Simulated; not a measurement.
BeSe, response to strain

Take BeSe in the zinc blende structure (space group F-43m, No. 216) as the base.

```yaml
crystal:
  lattice:
    - [0.00000, 2.58889, 2.58889]
    - [2.58889, 0.00000, 2.58889]
    - [2.58889, 2.58889, 0.00000]
  atoms:
    - { symbol: Se, position: [0.75000, 0.75000, 0.75000] }
    - { symbol: Be, position: [0.00000, 0.00000, 0.00000] }
```

Cartesian axes are those of the cell as printed.

Strains are applied to the cell and any free atomic positions relax; under biaxial strain the out-of-plane vector relaxes too; under stress the whole cell relaxes.

Method: PBE, PAW, 420 eV (no spin-orbit coupling).

Notes on the quantities. pressure: mean of the normal stresses, compression positive.

| variant | pressure | smallest direct gap | band gap |
|---|---|---|---|
| base | 0.0 kbar | 4.22 eV | 2.67 eV |
| biaxial strain −1.86 %, plane normal [110], relaxed out of plane | 22.6 kbar | 4.26 eV | 2.44 eV |
| isotropic strain −4.88 % | 150.8 kbar | 4.96 eV | 2.31 eV |
| isotropic strain −1.56 % | 38.8 kbar | 4.57 eV | 2.57 eV |
| isotropic strain +4.89 % | ___ | ___ | ___ |
| uniaxial strain ε_zz = −0.55 % | 4.2 kbar | 4.24 eV | 2.62 eV |
| tensor shear ε_yz = +1.03 % | 0.2 kbar | 4.11 eV | 2.58 eV |
| uniaxial stress, 1 GPa compression along x | – | 4.21 eV | 2.56 eV |
| tensor shear ε_yz = −1.26 % | 0.3 kbar | 4.08 eV | 2.56 eV |
| tensor shear ε_yz = −0.77 % | 0.1 kbar | 4.15 eV | 2.61 eV |

What belongs in the blanks?


- isotropic strain +4.89 %, pressure: -81.3 kbar
- isotropic strain +4.89 %, smallest direct gap: 3.25 eV
- isotropic strain +4.89 %, band gap: 2.93 eV

Semilocal Kohn–Sham gaps tend to fall short of experiment. Stability under load was not tested beyond the relaxation.
